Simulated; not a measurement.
Consider V₂Ga₅ (space group P4/mbm, No. 127; a = 8.854 Å, c = 2.644 Å). Axes: x, y, z lie along a, b, c of the conventional cell.

All numbers come from DFT with PBEsol, PAW potentials and a 420 eV plane-wave cutoff, spin-orbit coupling left out.

Base values:

| Quantity | Value |
|---|---|
| Volume per atom | 14.81 Å³ |
| Pressure | 0.0 GPa |

Perturbation: tensile biaxial strain of 0.38 % in the plane normal to [001], as in epitaxy on a mismatched substrate; the out-of-plane cell vector and the atoms relax.

**Question.** What does the calculation give for the volume per atom and pressure after the change?

**Answer.** The volume per atom goes up by 0.086 Å³ (14.81 Å³ → 14.89 Å³); the pressure (mean of the normal stresses, compression positive) goes from zero to -0.7 GPa.

Without a gap, meshes like the base's 5×5×14 leave anisotropic stresses uncertain by several tenths of a GPa, and small strain energies with them. Stability against distortions was not tested. Starting moments died away, wholly or in part, for the base; another magnetic solution may exist. All final runs are without spin polarisation.
